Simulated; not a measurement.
Al (fcc), Σ19 (331) [1-10] symmetric tilt. One Sc atom replaces one Al atom in a bicrystal of 36 atoms (one solute to 36 Å² of one boundary, a high coverage); atoms relaxed, cell held. Energies count from the site farthest from both boundaries, which lies only 4.0 Å away; negative means that the solute is drawn to the site. The cell is neutral. k-points: Γ-centred 3×11×2 mesh; occupations: Fermi-Dirac, 0.10 eV; spin polarisation not allowed. Scalar-relativistic, no spin-orbit coupling.

Sites tried, by distance from the nearest boundary plane (Å): 0.00, 0.00, 1.31, 1.85.

### Question
Does Sc segregate by PBE, and with what energy at each site?

### Answer
0.00 Å: -0.28 eV; 0.00 Å: -0.28 eV; 1.31 Å: -1.88 eV; 1.85 Å: -0.25 eV. The most favoured site tried binds it by 1.88 eV.
